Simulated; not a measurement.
A structure of Pb(S,Se,Te) alloy cell Pb8SSe4Te3 (rock salt start) off equilibrium:

```yaml
crystal:
  lattice:
    - [0.00000, 6.31864, 6.31864]
    - [6.31864, 0.00000, 6.31864]
    - [6.31857, 6.31857, 0.00007]
  atoms:
    - { symbol: Pb, position: [0.99293, 0.99293, 0.02121] }
    - { symbol: Pb, position: [0.99602, 0.99602, 0.49012] }
    - { symbol: Pb, position: [0.98216, 0.50398, 0.00988] }
    - { symbol: Pb, position: [0.99602, 0.51784, 0.49012] }
    - { symbol: Pb, position: [0.50398, 0.98216, 0.00988] }
    - { symbol: Pb, position: [0.51784, 0.99602, 0.49012] }
    - { symbol: Pb, position: [0.50398, 0.50398, 0.00988] }
    - { symbol: Pb, position: [0.50707, 0.50707, 0.47879] }
    - { symbol: Se, position: [0.25000, 0.25000, 0.25000] }
    - { symbol: Te, position: [0.25000, 0.25000, 0.75000] }
    - { symbol: Se, position: [0.25000, 0.75000, 0.25000] }
    - { symbol: Te, position: [0.25000, 0.75000, 0.75000] }
    - { symbol: Se, position: [0.75000, 0.25000, 0.25000] }
    - { symbol: Te, position: [0.75000, 0.25000, 0.75000] }
    - { symbol: Se, position: [0.75000, 0.75000, 0.25000] }
    - { symbol: S, position: [0.75000, 0.75000, 0.75000] }
```

Calculation: PBE (plane waves to 420 eV, PAW). Scalar-relativistic, without spin–orbit coupling. Its k-point mesh 4×4×4, Fermi–Dirac width 0.01 eV.

### Question
What forces act on the atoms (eV/Å, in the order given), and what is the pressure?

### Answer
```json
[
 {"atom": "Pb1", "Fx": "-0.142", "Fy": "-0.142", "Fz": "0.142"},
 {"atom": "Pb2", "Fx": "0.156", "Fy": "0.156", "Fz": "0.032"},
 {"atom": "Pb3", "Fx": "-0.156", "Fy": "0.032", "Fz": "0.156"},
 {"atom": "Pb4", "Fx": "-0.032", "Fy": "0.156", "Fz": "-0.156"},
 {"atom": "Pb5", "Fx": "0.032", "Fy": "-0.156", "Fz": "0.156"},
 {"atom": "Pb6", "Fx": "0.156", "Fy": "-0.032", "Fz": "-0.156"},
 {"atom": "Pb7", "Fx": "-0.156", "Fy": "-0.156", "Fz": "-0.032"},
 {"atom": "Pb8", "Fx": "0.142", "Fy": "0.142", "Fz": "-0.142"},
 {"atom": "Se9", "Fx": "0.000", "Fy": "0.000", "Fz": "0.000"},
 {"atom": "Te10", "Fx": "0.000", "Fy": "0.000", "Fz": "0.000"},
 {"atom": "Se11", "Fx": "0.000", "Fy": "0.000", "Fz": "0.000"},
 {"atom": "Te12", "Fx": "0.000", "Fy": "0.000", "Fz": "0.000"},
 {"atom": "Se13", "Fx": "0.000", "Fy": "0.000", "Fz": "0.000"},
 {"atom": "Te14", "Fx": "0.000", "Fy": "0.000", "Fz": "0.000"},
 {"atom": "Se15", "Fx": "0.000", "Fy": "0.000", "Fz": "0.000"},
 {"atom": "S16", "Fx": "0.000", "Fy": "0.000", "Fz": "0.000"}
]
```

Pressure: 0.19 GPa.
